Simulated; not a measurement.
# Cs2AgBiBr6 under a change: tensor shear ε_xy = +1.20 %

Base system: Cs$_{2}$AgBiBr$_{6}$ (space group Fm-3m, No. 225; a = 11.187 Å). Axes: x, y, z lie along the cube axes.

Perturbation: a pure shear with ε_xy = ε_yx = 0.0120; the atoms relax in the strained cell.

The values are results of PBEsol (plane waves to 420 eV, PAW, no SOC), not measurements. Settings: 5×5×5 k-points, 0.05 eV Fermi–Dirac smearing.

```tsv
quantity	base	changed	shift
space group	Fm-3m (No. 225)	Immm (No. 71)	–
shortest interatomic distance	2.753 Å	2.753 Å	0.000 Å
energy relative to the base (free energy F)	0 meV/atom	+0.5 meV/atom	+0.5 meV/atom
band gap	1.10 eV	1.08 eV	-0.02 eV
gap character	–	indirect, T → R	–
smallest direct gap	2.23 eV	2.20 eV	-0.03 eV
electron mass	0.36 mₑ along k, 0.25 mₑ across (at L)	0.36 mₑ along k, 0.25 mₑ across (at R)	–
hole mass	0.17 mₑ along k, 0.69 mₑ across (at X)	0.17 mₑ along k, 0.69 mₑ across (at T)	–
largest internal atomic displacement	–	0.010 Å	–
stress (xx, yy, zz, yz, xz, xy; compression positive)	–	(0.00, 0.00, -0.01, 0.00, 0.00, -0.17) GPa	–
```

Final structure:

```
Cs2AgBiBr6
1.0
    0.06712     5.59369     5.59369
    5.59369     0.06712     5.59369
    5.66081     5.66081     0.00000
Bi Ag Cs Br
1 1 2 6
Direct
  0.00000   0.00000   0.00000
  0.50000   0.50000   0.50000
  0.24922   0.24922   0.25078
  0.75078   0.75078   0.74922
  0.25486   0.74514   0.25306
  0.25486   0.74514   0.74694
  0.74514   0.25486   0.74694
  0.74514   0.25486   0.25306
  0.25395   0.25395   0.74605
  0.74605   0.74605   0.25395
```

With Bi present, leaving out spin-orbit coupling can change the band edges. Masses are band curvatures over ±0.01 Å⁻¹ around the edge. Along k means along the line from Γ to the band edge. Stability against distortions was not tested. k-point labels follow each cell's own Brillouin zone.

The program is a code for electronic structure.
